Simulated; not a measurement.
A stack in vacuum: TiSe2 (1×1) on GaS (1×1), started at antiparallel, shifted by (1/3,2/3) (TiSe2 octahedral (1T); facing Se atop S, which symmetry holds and which is mostly a maximum against sliding; layers strained to one cell, which is too small for the 2×2 charge-density wave of TiSe2).

These are PBE+D3(BJ) (plane waves to 420 eV, PAW) values and carry that method's errors. Spin–orbit coupling is left out; the runs are not spin-polarised. Its k-point mesh 15×15×1, Fermi–Dirac width 0.05 eV. A dipole correction is on.

Task: Predict its spacing, binding and band alignment.

Result: gap between facing atomic planes: 3.58 Å
step of the vacuum level across the stack (top less bottom): +0.22 eV
in-plane strain of TiSe2 against the same sheet relaxed alone: +3.1 %
interaction energy of the frozen layers: -15.5 meV/Å²
interaction energy without the D3 term at this geometry: +2.8 meV/Å²
work functions of the lower and upper faces: 5.19 and 5.41 eV
electron and hole barriers of GaS, by shifting the isolated sheet's edges rigidly with the potential inside it: 1.46 and 1.08 eV
work function of the TiSe2 layer alone, frozen as in the stack, on the side that faces GaS: 5.37 eV
electron barrier by the Schottky–Mott rule, from the layers frozen as in the stack: 1.65 eV
